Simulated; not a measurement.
# Pressure series in ZrO2

The parent structure is ZrO₂ (space group Pnma, No. 62; a cell from a computed database, its experimental status unchecked).

```xyz
12
Lattice="7.6461 0.0000 0.0000 0.0000 3.4246 0.0000 0.0000 0.0000 5.3940" Properties=species:S:1:pos:R:3 pbc="T T T"
Zr     6.3475     0.8561     0.7725
Zr     1.2986     2.5684     4.6215
Zr     5.1217     2.5684     3.4695
Zr     2.5245     0.8561     1.9245
O      0.8408     0.8561     0.5873
O      6.8053     2.5684     4.8068
O      2.9823     2.5684     3.2843
O      4.6638     0.8561     2.1097
O      2.7316     2.5684     0.7042
O      4.9145     0.8561     4.6898
O      1.0915     0.8561     3.4012
O      6.5547     2.5684     1.9928
```

Cell and atoms are relaxed at each pressure.

Method: PBEsol (plane waves to 420 eV, PAW, scalar-relativistic without spin-orbit coupling).

```csv
P (GPa),V (Å³/atom)
-2.00,11.918
-1.00,11.843
0.29,11.749
0.70,11.721
1.50,11.666
3.00,11.566
5.00,11.440
7.50,11.292
10.00,11.154
```

Problem. Fit a third-order Birch–Murnaghan equation of state.

Solution. Least squares on P(V) = (3B₀/2)[(V₀/V)^(7/3) − (V₀/V)^(5/3)]·[1 + (3/4)(B₀′ − 4)((V₀/V)^(2/3) − 1)] gives V₀ = 11.77 Å³/atom, B₀ = 165 GPa and B₀′ = 4.5.

Between the base and pressure 10 GPa the gap moves from 4.14 eV to 4.24 eV, a mean slope of 10.0 meV/GPa.

Load acts through the strain it causes; cell and atoms are relaxed under it. No phonon test of stability was made. No other phases were tried under pressure. This is not the structure that ZrO2 has at room temperature and ambient pressure.

The program is a quantum-chemistry and plane-wave code.
